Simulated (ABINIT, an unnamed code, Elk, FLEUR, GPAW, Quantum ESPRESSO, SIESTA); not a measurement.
Code comparison for AlN (P6_3mc, 4 atoms in the cell)

Self-consistent single point.

```xyz
4
Lattice="3.0932 0.0000 0.0000 -1.5466 2.6788 0.0000 0.0000 0.0000 4.9603" Properties=species:S:1:pos:R:3 pbc="T T T"
Al     1.5466     0.8929     2.4766
Al     0.0000     1.7859     4.9567
N      1.5466     0.8929     4.3686
N      0.0000     1.7859     1.8884
```

Shared settings, as the unnamed code writes them: kpoints.mp_grid.grid = 3 3 2; scf.occupations.method = fermi_dirac; scf.occupations.width = 0.02 eV. Potentials and cutoffs stand in the table.

```
code                                                                                                                                model  largest force (eV/Å)  gap on the mesh (eV)           cutoff
----------------  -----------------------------------------------------------------------------------------------------------------------  --------------------  --------------------  ---------------
FLEUR                                                                        PBE, all-electron FLAPW (FLEUR), scalar-relativistic valence                 0.090                 4.349  Kmax 4.6 1/bohr
Elk                                                          PBE, all-electron FP-LAPW, Elk's shipped species files, default APW+lo basis                     –                 4.299         rgkmax 7
GPAW                                                                                         PBE, GPAW PAW datasets PBE (gpaw-data 1.0.1)                 0.089                 4.348           900 eV
unnamed                                                                                                            PBE, default PAW files                 0.090                 4.328          default
ABINIT                                                           PBE, norm-conserving pseudopotentials (PseudoDojo nc-sr-05 PBE standard)                 0.089                 4.337            42 Ha
SIESTA            GGA PBE, numerical atomic orbitals DZP, PseudoDojo PBE standard norm-conserving potentials (rewritten from UPF to PSML)                 0.097                 4.466      grid 300 Ry
Quantum ESPRESSO                                                                        PBE, SSSP 1.1.2 efficiency (PBE) pseudopotentials                 0.089                 4.347            45 Ry
```

A dash marks a value that a program does not give, or that is left out as unsure.

Gaps are read on the mesh. The forces are not converged on this coarse 3 3 2 mesh: on 6 6 4 the largest force is only 0.018 eV/Å in the unnamed code and 0.019 eV/Å in FLEUR. The close agreement in the table shows that the programs share the mesh error, not that the force is right.

The spread over the programs that give each value: largest force within 0.008 eV/Å; gap on the mesh within 0.167 eV.

SIESTA uses small atom-centred bases, whose incompleteness enters pressures, forces and empty levels differently from a plane-wave cutoff. FLEUR and Elk treat all electrons, but the usual bases taken here (sphere radii, linearisation, local orbitals, empty states) were not tested for convergence, so the values are no reference for the others. In the pressure, SIESTA (by 2.31) lies more than 1 GPa from the median of the plane-wave programs. In the gap, SIESTA (by 0.124) lies more than 0.12 eV from the median of the plane-wave programs.

On the base mesh (6 6 4) the same programs gave: the unnamed code pressure 6.83 GPa at fixed plane waves, as Quantum ESPRESSO and ABINIT print it (7.33 GPa with the Pulay correction for the finite cutoff), gap on the mesh 4.346 eV; Quantum ESPRESSO pressure 7.66 GPa, gap on the mesh 4.364 eV; ABINIT pressure 6.96 GPa, gap on the mesh 4.354 eV; GPAW gap on the mesh 4.366 eV; Elk gap on the mesh 4.317 eV; FLEUR gap on the mesh 4.366 eV; SIESTA pressure 9.34 GPa, gap on the mesh 4.484 eV.

The starting cell comes from a database of computed structures (which also holds hypothetical and non-ambient phases and stackings), without a prior relaxation at this level. Its lattice was rescaled by a random factor within 2.5 % of one.

Left out of this page: CP2K (on another mesh).

Keys are those of the unnamed code.
